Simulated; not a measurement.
## A computed series for hypothetical diamond Ni: response to strain

Take Ni in the diamond structure (space group Fd-3m, No. 227; a = 5.011 Å; ferromagnetic; a hypothetical phase, not in the database extracts checked; relaxed with 0.1 eV smearing) as the base. Axes: x, y, z lie along the cube axes.

Strains are applied to the cell and any free atomic positions relax; under biaxial strain the out-of-plane vector relaxes too.

All numbers come from PBEsol (PAW; 420 eV plane waves; no SOC).

Notes on the quantities. energy relative to the base: free energy F.

| change | energy relative to the base | largest site moment | shortest interatomic distance |
|---|---|---|---|
| base | 0 meV/atom | 0.82 μB | 2.170 Å |
| biaxial strain −1.50 %, plane normal [001], relaxed out of plane | -2.9 meV/atom | 0.82 μB | 2.179 Å |
| biaxial strain −1.50 %, plane normal [111], relaxed out of plane | -6.7 meV/atom | 0.82 μB | 2.176 Å |
| biaxial strain +2.30 %, plane normal [111], relaxed out of plane | -1.065 eV/atom | 0.00 μB | 2.256 Å |
| biaxial strain +3.78 %, plane normal [111], relaxed out of plane | -1.130 eV/atom | 0.00 μB | 2.279 Å |
| isotropic strain −2.93 % | +45 meV/atom | 0.80 μB | 2.106 Å |
| tensor shear ε_yz = −0.26 % | 0.0 meV/atom | 0.82 μB | 2.169 Å |

The magnetic state is the one reached from the starting moments; the real material's order can differ, and small cells can't hold many antiferromagnetic ones. No phonon test of stability was made. Starting moments died away, wholly or in part, for biaxial strain +2.30 %, plane normal [111], relaxed out of plane and biaxial strain +3.78 %, plane normal [111], relaxed out of plane; another magnetic solution may exist. Under biaxial strain −1.50 %, plane normal [001], relaxed out of plane, biaxial strain −1.50 %, plane normal [111], relaxed out of plane and biaxial strain +2.30 %, plane normal [111], relaxed out of plane and more the cell ends below the base's energy or with stress of the wrong sign: the atoms slid into a distortion or the cell is elastically unstable, so the base is not a stable minimum at this level. Under the two tensile biaxial strains the crystal is no longer diamond: the cell's height along [111] collapsed from 2.89 Å to 1.68 Å (+2.30 %) and 1.65 Å (+3.78 %), which gives a dense, distorted bcc-like structure. Their large energy drops and lost moments belong to this change of structure, not to an elastic response of the diamond phase.
